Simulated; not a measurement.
A 32-atom cell of (Al,Ga)As started in the zinc blende structure, site fractions Al 0.500, Ga 0.500, short-range order -0.04 in the first shell of the mixed sites (0 is random, a negative value favours unlike neighbours), space group P1 at the end. The mixed sublattice has 16 sites.

The mixing enthalpy is taken against the end members in the zinc blende type, relaxed in the same cell and mesh.

The numbers are results of PBE (plane waves to 420 eV, PAW), not measurements. Spin–orbit coupling is left out; PBE gaps are too small against experiment. Its k-point mesh 3×3×3, Fermi–Dirac width 0.01 eV.

| cell | energy at zero smearing (eV) |
|---|---|
| AlAs | -86313.852 |
| GaAs | -138237.745 |
| AlGaAs2 | -112275.703 |

Question: Work out the mixing enthalpy per mixed site and the interaction parameter Ω of a regular solution.

Answer: With x = 8/16 of the second end member, ΔH = [-112275.703 − 8/16 × (-86313.852) − 8/16 × (-138237.745)] / 16 = 6 meV against the separate end members. Ω = ΔH / x(1 − x) = 24 meV, which puts the top of the miscibility gap of this model at Ω / 2k = 140 K.
